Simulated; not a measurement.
Cell of (AgCl)7/(AgBr)7 rock salt (110) superlattice on AgCl, relaxed at this level with a, b, angles of the cell held:

```xyz
28
Lattice="3.9682 0.0000 0.0000 0.0000 5.6118 0.0000 0.0000 0.0000 29.1737" Properties=species:S:1:pos:R:3 pbc="T T T"
Ag     0.0000     0.0000     0.1099
Cl     0.0000     2.8059     0.0841
Ag     1.9841     2.8059     2.0620
Cl     1.9841     0.0000     2.0885
Ag     0.0000     0.0000     4.0638
Cl     0.0000     2.8059     4.0519
Ag     1.9841     2.8059     6.0410
Cl     1.9841     0.0000     6.0410
Ag     0.0000     0.0000     8.0182
Cl     0.0000     2.8059     8.0301
Ag     1.9841     2.8059    10.0200
Cl     1.9841     0.0000     9.9935
Ag     0.0000     0.0000    11.9721
Cl     0.0000     2.8059    11.9979
Ag     1.9841     2.8059    14.0583
Br     1.9841     0.0000    14.0806
Ag     0.0000     0.0000    16.2707
Br     0.0000     2.8059    16.2478
Ag     1.9841     2.8059    18.4393
Br     1.9841     0.0000    18.4494
Ag     0.0000     0.0000    20.6279
Br     0.0000     2.8059    20.6279
Ag     1.9841     2.8059    22.8164
Br     1.9841     0.0000    22.8064
Ag     0.0000     0.0000    24.9850
Br     0.0000     2.8059    25.0079
Ag     1.9841     2.8059    27.1975
Br     1.9841     0.0000    27.1752
```

Calculation: PBE (plane waves to 420 eV, PAW). Spin–orbit coupling is left out. Its k-point mesh 6×4×1, Fermi–Dirac width 0.01 eV.

### Question
Give the plane-averaged electrostatic potential energy of an electron along the normal (the smooth PAW potential), about its mean over the cell.

### Answer
```json
[
 {"z (Å)": "0.000", "V (eV)": "-2.86"},
 {"z (Å)": "0.292", "V (eV)": "-2.43"},
 {"z (Å)": "0.583", "V (eV)": "0.19"},
 {"z (Å)": "1.021", "V (eV)": "4.15"},
 {"z (Å)": "1.313", "V (eV)": "3.21"},
 {"z (Å)": "1.605", "V (eV)": "0.01"},
 {"z (Å)": "1.896", "V (eV)": "-2.51"},
 {"z (Å)": "2.334", "V (eV)": "-2.03"},
 {"z (Å)": "2.626", "V (eV)": "0.92"},
 {"z (Å)": "2.917", "V (eV)": "3.88"},
 {"z (Å)": "3.209", "V (eV)": "3.92"},
 {"z (Å)": "3.647", "V (eV)": "-0.63"},
 {"z (Å)": "3.938", "V (eV)": "-2.77"},
 {"z (Å)": "4.230", "V (eV)": "-2.53"},
 {"z (Å)": "4.522", "V (eV)": "-0.05"},
 {"z (Å)": "4.960", "V (eV)": "4.15"},
 {"z (Å)": "5.251", "V (eV)": "3.48"},
 {"z (Å)": "5.543", "V (eV)": "0.32"},
 {"z (Å)": "5.835", "V (eV)": "-2.37"},
 {"z (Å)": "6.126", "V (eV)": "-2.88"},
 {"z (Å)": "6.564", "V (eV)": "0.61"},
 {"z (Å)": "6.856", "V (eV)": "3.67"},
 {"z (Å)": "7.148", "V (eV)": "4.04"},
 {"z (Å)": "7.439", "V (eV)": "1.36"},
 {"z (Å)": "7.877", "V (eV)": "-2.65"},
 {"z (Å)": "8.169", "V (eV)": "-2.67"},
 {"z (Å)": "8.460", "V (eV)": "-0.37"},
 {"z (Å)": "8.752", "V (eV)": "2.94"},
 {"z (Å)": "9.190", "V (eV)": "3.71"},
 {"z (Å)": "9.481", "V (eV)": "0.62"},
 {"z (Å)": "9.773", "V (eV)": "-2.20"},
 {"z (Å)": "10.065", "V (eV)": "-2.94"},
 {"z (Å)": "10.503", "V (eV)": "0.30"},
 {"z (Å)": "10.794", "V (eV)": "3.41"},
 {"z (Å)": "11.086", "V (eV)": "4.07"},
 {"z (Å)": "11.378", "V (eV)": "1.59"},
 {"z (Å)": "11.669", "V (eV)": "-1.56"},
 {"z (Å)": "12.107", "V (eV)": "-2.77"},
 {"z (Å)": "12.399", "V (eV)": "-0.62"},
 {"z (Å)": "12.691", "V (eV)": "2.72"},
 {"z (Å)": "12.982", "V (eV)": "4.52"},
 {"z (Å)": "13.420", "V (eV)": "1.13"},
 {"z (Å)": "13.712", "V (eV)": "-3.17"},
 {"z (Å)": "14.003", "V (eV)": "-5.38"},
 {"z (Å)": "14.295", "V (eV)": "-4.58"},
 {"z (Å)": "14.733", "V (eV)": "1.26"},
 {"z (Å)": "15.024", "V (eV)": "4.37"},
 {"z (Å)": "15.316", "V (eV)": "4.31"},
 {"z (Å)": "15.608", "V (eV)": "1.08"},
 {"z (Å)": "16.046", "V (eV)": "-4.68"},
 {"z (Å)": "16.337", "V (eV)": "-5.36"},
 {"z (Å)": "16.629", "V (eV)": "-3.03"},
 {"z (Å)": "16.921", "V (eV)": "1.31"},
 {"z (Å)": "17.358", "V (eV)": "4.64"},
 {"z (Å)": "17.650", "V (eV)": "3.04"},
 {"z (Å)": "17.942", "V (eV)": "-1.19"},
 {"z (Å)": "18.234", "V (eV)": "-4.68"},
 {"z (Å)": "18.525", "V (eV)": "-5.37"},
 {"z (Å)": "18.963", "V (eV)": "-0.99"},
 {"z (Å)": "19.255", "V (eV)": "3.21"},
 {"z (Å)": "19.546", "V (eV)": "4.64"},
 {"z (Å)": "19.838", "V (eV)": "2.99"},
 {"z (Å)": "20.276", "V (eV)": "-3.29"},
 {"z (Å)": "20.567", "V (eV)": "-5.41"},
 {"z (Å)": "20.859", "V (eV)": "-4.52"},
 {"z (Å)": "21.151", "V (eV)": "-0.89"},
 {"z (Å)": "21.589", "V (eV)": "4.36"},
 {"z (Å)": "21.880", "V (eV)": "4.21"},
 {"z (Å)": "22.172", "V (eV)": "0.90"},
 {"z (Å)": "22.464", "V (eV)": "-3.37"},
 {"z (Å)": "22.901", "V (eV)": "-5.34"},
 {"z (Å)": "23.193", "V (eV)": "-2.91"},
 {"z (Å)": "23.485", "V (eV)": "1.45"},
 {"z (Å)": "23.777", "V (eV)": "4.38"},
 {"z (Å)": "24.068", "V (eV)": "4.19"},
 {"z (Å)": "24.506", "V (eV)": "-1.33"},
 {"z (Å)": "24.798", "V (eV)": "-4.74"},
 {"z (Å)": "25.089", "V (eV)": "-5.33"},
 {"z (Å)": "25.381", "V (eV)": "-2.92"},
 {"z (Å)": "25.819", "V (eV)": "3.36"},
 {"z (Å)": "26.111", "V (eV)": "4.69"},
 {"z (Å)": "26.402", "V (eV)": "2.93"},
 {"z (Å)": "26.694", "V (eV)": "-1.40"},
 {"z (Å)": "27.132", "V (eV)": "-5.42"},
 {"z (Å)": "27.423", "V (eV)": "-4.44"},
 {"z (Å)": "27.715", "V (eV)": "-0.74"},
 {"z (Å)": "28.007", "V (eV)": "3.32"},
 {"z (Å)": "28.444", "V (eV)": "3.82"},
 {"z (Å)": "28.736", "V (eV)": "0.74"},
 {"z (Å)": "29.028", "V (eV)": "-2.14"}
]
```
